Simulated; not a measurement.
# Ir, response to strain

The reference is Ir in the fcc (Cu type) structure (space group Fm-3m, No. 225; relaxed with 0.1 eV smearing).

```
CELL_PARAMETERS angstrom
      0.00000     1.93579     1.93579
      1.93579     0.00000     1.93579
      1.93579     1.93579     0.00000
ATOMIC_POSITIONS crystal
  Ir 0.00000 0.00000 0.00000
```

Cartesian axes are those of the cell as printed.

Strains are applied to the cell and any free atomic positions relax; under biaxial strain the out-of-plane vector relaxes too.

Computed with DFT with PBE, PAW potentials and a 420 eV plane-wave cutoff, scalar-relativistic without spin-orbit coupling.

Notes on the quantities. energy relative to the base: free energy F.

```csv
"biaxial strain, plane normal [001], relaxed out of plane (%)",energy relative to the base (meV/atom)
0,0.0
0.5,1.4
1,?
1.5,12.2
2,21.4
2.5,32.8
3,46.5
```

**Question.** Fit ΔE = Aε² + Bε³ (ε in %) to the rows shown and predict the withheld row.

**Answer.** Least squares on the printed values gives A = 5.69 and B = -0.18 meV/atom (largest residual 0.0 meV/atom); this predicts 5.5 meV/atom, and the run gives 5.5 meV/atom, in agreement.

No phonon test of stability was made. All final runs are without spin polarisation.
